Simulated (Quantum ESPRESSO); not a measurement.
Troubleshooting Quantum ESPRESSO: a failed run on Ge5P6O25 (R-3, 36 atoms in the cell). The aim is a self-consistent single point with DFT, PBEsol, plane waves, PseudoDojo standard norm-conserving (PBESOL) pseudopotentials.

Cell that was meant: a = 9.5144 Å, b = 9.5144 Å, c = 9.5144 Å, α = 49.81°, β = 49.81°, γ = 49.81°.

Part of the input:

```fortran
    ntyp = 3
    ecutwfc = 85
    occupations = 'fixed'
    nbnd = 138
/
&ELECTRONS
    conv_thr = 1.0d-10
    mixing_beta = 0.7
/
ATOMIC_SPECIES
Ge    72.6300  P.upf
P     30.9738  Ge.upf
O     15.9990  O.upf
CELL_PARAMETERS {bohr}
   7.5714142636     4.3713580632    15.7108485186
  -7.5714142636     4.3713580632    15.7108485186
   0.0000000000    -8.7427161265    15.7108485186
ATOMIC_POSITIONS {crystal}
Ge  0.4317500000    0.4317500000    0.4317500000
Ge  0.5682500000    0.5682500000    0.5682500000
Ge  0.1767670000    0.1767670000    0.1767670000
Ge  0.8232330000    0.8232330000    0.8232330000
Ge  0.0000000000    0.0000000000    0.0000000000
P   0.3805700000    0.0684400000    0.8245200000
P   0.6194300000    0.9315600000    0.1754800000
P   0.8245200000    0.3805700000    0.0684400000
P   0.1754800000    0.6194300000    0.9315600000
P   0.0684400000    0.8245200000    0.3805700000
P   0.9315600000    0.1754800000    0.6194300000
O   0.5669400000    0.9067900000    0.8656500000
O   0.4330600000    0.0932100000    0.1343500000
O   0.8656500000    0.5669400000    0.9067900000
O   0.1343500000    0.4330600000    0.0932100000
O   0.9067900000    0.8656500000    0.5669400000
O   0.0932100000    0.1343500000    0.4330600000
O   0.4359900000    0.1900200000    0.5926200000
O   0.5640100000    0.8099800000    0.4073800000
O   0.5926200000    0.4359900000    0.1900200000
O   0.4073800000    0.5640100000    0.8099800000
O   0.1900200000    0.5926200000    0.4359900000
```

The program printed (abridged):

```
     Self-consistent Calculation

     iteration #  1     ecut=    85.00 Ry     beta= 0.70

     WARNING: integrated charge=   258.30000000, expected=   259.00000000

 %%%%%%%%%%%%%%%%%%%%%%%%%%%%%%%%%%%%%%%%%%%%%%%%%%%%%%%%%%%%%%%%%%%%%%%%%%%%%%
     Error in routine electrons (1):
     charge is wrong: smearing is needed
 %%%%%%%%%%%%%%%%%%%%%%%%%%%%%%%%%%%%%%%%%%%%%%%%%%%%%%%%%%%%%%%%%%%%%%%%%%%%%%

     stopping ...
```

Question: Read the log: what does the program object to, and what is the fix?

Answer: The program objects to the charge: 259 electrons is an odd number, which fixed occupations without spin can't place in pairs. The cause is potential files assigned to the wrong elements, which gives a wrong electron count (the right files give 250). The smearing that the message asks for would only hide this. To fix it, match the files to the elements. The program stopped with an error at about iteration 1.

On the sound input: the starting cell comes from a database of computed structures (which also holds hypothetical and non-ambient phases and stackings), without a prior relaxation at this level.
